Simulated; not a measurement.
## Pressure series in FeS2

The parent structure is FeS2 (space group Pnnm, No. 58; non-magnetic).

```cif
data_Fe2S4
_chemical_formula_sum 'Fe2 S4'
_space_group_name_H-M_alt 'P 1'
_space_group_IT_number 1
_cell_length_a 4.43883
_cell_length_b 5.40942
_cell_length_c 3.38966
_cell_angle_alpha 90.000
_cell_angle_beta 90.000
_cell_angle_gamma 90.000
loop_
_space_group_symop_operation_xyz
  'x, y, z'
loop_
_atom_site_label
_atom_site_type_symbol
_atom_site_fract_x
_atom_site_fract_y
_atom_site_fract_z
_atom_site_occupancy
Fe1 Fe 0.00000 0.00000 0.00000 1
Fe2 Fe 0.50000 0.50000 0.50000 1
S1 S 0.20628 0.37517 0.00000 1
S2 S 0.70628 0.12483 0.50000 1
S3 S 0.29372 0.87517 0.50000 1
S4 S 0.79372 0.62483 0.00000 1
```

Cell and atoms are relaxed at each pressure.

The values are results of DFT with PBE, PAW potentials and a 420 eV plane-wave cutoff, no SOC, not measurements.

| case | shortest interatomic distance | density | width of the top valence band |
|---|---|---|---|
| base | 2.226 Å | 4.90 g/cm³ | 0.90 eV |
| pressure −2 GPa | 2.237 Å | … | 0.87 eV |
| pressure −1 GPa | 2.232 Å | … | 0.89 eV |
| pressure 3 GPa | 2.212 Å | 4.99 g/cm³ | 0.95 eV |
| pressure 7 GPa | 2.195 Å | 5.11 g/cm³ | 1.02 eV |
| pressure 15 GPa | 2.166 Å | 5.32 g/cm³ | 1.14 eV |
| pressure 30 GPa | … | 5.65 g/cm³ | 1.34 eV |
| pressure 50 GPa | 2.078 Å | 6.01 g/cm³ | 1.34 eV |
| pressure 75 GPa | 2.036 Å | 6.40 g/cm³ | 1.38 eV |
| pressure 100 GPa | 2.002 Å | 6.73 g/cm³ | 1.54 eV |

Task: What belongs in the blanks?

Result: 
- pressure −2 GPa, density: 4.83 g/cm³
- pressure −1 GPa, density: 4.86 g/cm³
- pressure 30 GPa, shortest interatomic distance: 2.122 Å

The levels and masses belong to the bands next to the band gap. Load acts through the strain it causes; cell and atoms are relaxed under it. No phonon test of stability was made. Competing high-pressure phases were not computed. Starting moments died away, wholly or in part, for the base; another magnetic solution may exist. The final runs are not spin-polarised.
